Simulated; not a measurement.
## BeS, pressure series

Consider BeS in the zinc blende structure (space group F-43m, No. 216; a = 4.8760 Å).

Cell and atoms are relaxed at each pressure.

Levels (PAW): PBE (420 eV, no spin-orbit coupling); r2SCAN (500 eV, without spin-orbit coupling); HSE06 (420 eV, spin-orbit coupling left out); PBE+SOC (420 eV, noncollinear with spin-orbit coupling).

Band gaps by level, all at the geometries relaxed with PBE:

```tsv
case	PBE	r2SCAN	HSE06	PBE+SOC
base	3.15 eV	3.60 eV	4.09 eV	3.11 eV
pressure −1 GPa	3.17 eV	3.62 eV	(withheld)	3.14 eV
pressure 0.3 GPa	3.14 eV	3.59 eV	4.09 eV	3.11 eV
pressure 0.7 GPa	3.13 eV	3.58 eV	4.08 eV	3.10 eV
pressure 3 GPa	3.08 eV	(withheld)	4.02 eV	3.04 eV
pressure 5 GPa	3.03 eV	3.49 eV	3.98 eV	3.00 eV
pressure 7.5 GPa	2.98 eV	(withheld)	3.92 eV	2.95 eV
pressure 10 GPa	2.93 eV	3.38 eV	3.87 eV	2.90 eV
```

**Question.** Complete the table.

**Answer.** 
- pressure −1 GPa, HSE06: 4.12 eV
- pressure 3 GPa, r2SCAN: 3.53 eV
- pressure 7.5 GPa, r2SCAN: 3.43 eV

Single points use the geometry relaxed with PBE. HSE06 gaps are upper bounds (no full band path). Differences between runs with and without spin-orbit coupling are approximate. Load acts through the strain it causes; cell and atoms are relaxed under it. Stability against distortions was not tested. Competing high-pressure phases were not computed.
